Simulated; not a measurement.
A 72-atom cell of Ga on the Si site in alpha quartz, charge 0, off equilibrium (a step of a relaxation). All values below come from PBE, PAW (plane waves to 420 eV). 2×2×2 Γ-centred k-points, spin-polarised from a moment of 1 μB. The relaxation began from the geometry relaxed at the charge before, with small random moves.

```
72
Lattice="10.042 0.000 0.000 -5.021 8.697 0.000 0.000 0.000 11.019" Properties=species:S:1:pos:R:3 pbc="T T T"
Ga    -1.165     2.013     1.821
Si     2.420     0.068     3.629
Si     1.428     2.285     0.051
O     -1.219     3.175     3.222
O      0.533     1.761     1.223
O      1.465     1.184     4.296
O      0.841     3.730     4.867
O      3.392     0.727     2.511
O      2.956     2.563     0.564
Si    -1.176     2.041     7.339
Si     2.444     0.020     9.150
Si     1.317     2.306     5.498
O     -1.042     3.212     8.471
O      0.257     1.779     6.622
O      1.523     1.157     9.833
O      0.891     3.676    10.328
O      3.408     0.693     8.027
O      2.759     2.540     6.197
Si    -3.730     6.469     1.839
Si    -0.188     4.309     3.747
Si    -1.204     6.613    -0.003
O     -3.558     7.646     2.938
O     -2.324     6.175     1.091
O     -1.040     5.535     4.374
O     -1.682     8.065     4.798
O      0.759     4.959     2.512
O      0.213     6.876     0.741
Si    -3.724     6.446     7.343
Si    -0.102     4.310     9.210
Si    -1.202     6.681     5.494
O     -3.566     7.626     8.455
O     -2.299     6.188     6.607
O     -1.069     5.425     9.902
O     -1.643     7.983    10.268
O      0.806     5.030     8.073
O      0.216     6.934     6.266
Si     3.928     2.093     1.788
Si     7.363    -0.087     3.685
Si     6.375     2.333    -0.030
O      3.982     3.256     2.925
O      5.381     1.810     1.196
O      6.466     1.085     4.328
O      5.885     3.639     4.784
O      8.252     0.353     2.437
O      7.872     2.607     0.484
Si     3.852     2.091     7.319
Si     7.385     0.023     9.189
Si     6.363     2.246     5.468
O      3.930     3.281     8.426
O      5.277     1.820     6.618
O      6.389     1.141     9.819
O      5.762     3.667    10.317
O      8.382     0.673     8.072
O      7.790     2.509     6.217
Si     1.247     6.342     1.888
Si     4.923     4.346     3.674
Si     3.759     6.642     0.031
O      1.323     7.423     3.112
O      2.693     6.125     1.157
O      3.956     5.422     4.416
O      3.260     7.960     4.854
O      5.858     5.105     2.583
O      5.208     6.904     0.725
Si     1.292     6.417     7.366
Si     4.863     4.383     9.182
Si     3.792     6.596     5.530
O      1.446     7.574     8.488
O      2.725     6.104     6.661
O      3.902     5.501     9.893
O      3.260     8.048    10.377
O      5.840     5.090     8.086
O      5.220     6.899     6.235
```

Q: Which atoms (counted from 1) feel the largest forces, and how much energy is released by the end of this relaxation?

A: 
| atom | Fx | Fy | Fz | size (eV/Å) |
|---|---|---|---|---|
| Si3 | 0.79 | 0.50 | -2.40 | 2.58 |
| O26 | -0.95 | -1.48 | 1.04 | 2.05 |
| O41 | 1.38 | 0.11 | -0.89 | 1.65 |
| Si38 | -0.72 | -1.15 | -0.28 | 1.39 |
Relaxation lowers the energy by 0.34 eV.
